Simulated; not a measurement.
CoO in the wurtzite structure (space group P6_3mc, No. 186; antiferromagnetic (moments cancel))

Space group P6₃mc (No. 186); a = b = 3.2256 Å, c = 5.2248 Å, α = β = 90.00°, γ = 120.00°

```
atom  site  symmetry       x       y       z
----  ----  --------  ------  ------  ------
Co      2b       3m.  0.3333  0.6667  0.0016
O       2b       3m.  0.3333  0.6667  0.3734
```

The values are results of PBEsol+U (U_eff on d states: Co 3.32 eV), PAW, 420 eV (no SOC), not measurements. k-mesh 12×12×7 (Γ-centred); smearing 0.05 eV (Fermi–Dirac).

```yaml
volume_per_atom: 11.77 Å³
density: 5.29 g/cm³
band_gap: 0.98 eV
magnetic_state: antiferromagnetic (moments cancel)
total_energy: -2825.759 eV/atom (σ→0; compares only within this code and set-up)
```

Other magnetic orders were not ruled out. No symmetry-breaking start was tried, so stability is untested. Both spin channels have the same gap.
